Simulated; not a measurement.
# Point defects in TiB2

Consider a 12-atom supercell of TiB2 (space group P6/mmm, No. 191; a = 3.017 Å, c = 3.185 Å) at its relaxed geometry.

One neutral defect a cell, atoms relaxed at fixed cell.

Level of theory: PBEsol, no spin-orbit coupling.

```tsv
change	pressure	largest displacement of a host atom from its site in the perfect cell
perfect supercell	0.0 GPa	–
Ga on a B site	29.6 GPa	0.15 Å
C on a B site (arrangement A)	-5.7 GPa	0.03 Å
C on a B site, symmetric start (arrangement B)	-5.7 GPa	0.03 Å
Co on a B site	23.7 GPa	0.11 Å
```

Other magnetic orders, which the real material may have, were not ruled out. In so small a cell the defect repeats every few ångströms: this is an ordered compound, not a dilute defect. The mesh was chosen for an insulator and is coarse for the gapless case. Defects with a symmetric start kept the site's symmetry and may sit on a saddle; the others started slightly shaken. Starting moments died away, wholly or in part, for Co on a B site; another magnetic solution may exist. Spin-polarised in the final run: Co on a B site; the other runs are not.
